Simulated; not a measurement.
## Relaxation of the atoms of Li₃N (P6/mmm, 4 atoms in the cell) at several settings

```xyz
4
Lattice="3.6097 0.0000 0.0000 -1.8049 3.1261 0.0000 0.0000 0.0000 3.8546" Properties=species:S:1:pos:R:3 pbc="T T T"
Li     0.0000     0.0000     1.9273
Li     0.0000     2.0841     0.0000
Li     1.8049     1.0420     0.0000
N      0.0000     0.0000     0.0000
```

Base: revPBE, default PAW files made with PBE. Its settings: basis.ecutwfc = 420 eV; kpoints.mp_grid.grid = 11 11 9; hamiltonian.xc = revpbe; hamiltonian.pseudopotentials = {kind: paw} (the program's default PAW files); scf.occupations.method = gaussian; scf.occupations.width = 0.01 eV. Starting volume 10.87 Å³ per atom.

Each line gives the change from the base single point and the result:

- atoms moved at random; scf.convergence.dr2_threshold: default (1e-07 eV) → 0.001 eV; relax: default → atoms; relax.f_tol: default → 0.03 eV/Å: pressure 2.73 GPa; largest force (vector length) 0.002 eV/Å; relaxation steps 3; free energy against the base single point 0.0 meV/atom.
- atoms moved at random; relax: default → atoms; relax.f_tol: default → 0.1 eV/Å: pressure 2.57 GPa; largest force (vector length) 0.016 eV/Å; relaxation steps 6; free energy against the base single point -0.7 meV/atom.

The two runs end in different structures. The first returns to the symmetric P6/mmm positions, where the forces vanish by symmetry though the energy isn't the lowest. In the second, the two Li atoms of the Li₂N layer move out of its plane in opposite directions, by about 0.03 of the c axis each, which lowers the energy and the pressure. The looser force tolerance isn't itself the cause of the lower energy.

The starting cell comes from a database of computed structures (which also holds hypothetical and non-ambient phases and stackings), without a prior relaxation at this level. The program's pressure includes its estimate of the finite-basis (Pulay) stress.

Left out of this page: 1 run of the series outside the window shown, repeating another row's setting, or not comparable.

Keys are those of the program.
